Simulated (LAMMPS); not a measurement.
Symmetric tilt boundaries about [001] in Pt (fcc) at 0 K, each the lowest of many starting structures.

All values are model results, not measurements: classical force field (static), pair style meam, file library.meam (library.meam-Pt); code LAMMPS.

```csv
rotation (°),energy,Σ,excess volume,plane
22.6,1.13 J/m²,13,0.23 Å,(510)
28.1,1.17 J/m²,17,0.33 Å,(410)
36.9,1.19 J/m²,5,0.43 Å,(310)
53.1,1.01 J/m²,5,0.36 Å,(210)
67.4,0.991 J/m²,13,0.35 Å,(320)
```

Caution: the potential MEAM library.meam-Pt is a first-neighbour MEAM set with a 4 Å cutoff, used here without a parameter file and away from the static properties it was fitted to.

Caution: the lowest energy was reached by under three starts, so a lower structure may have been missed.
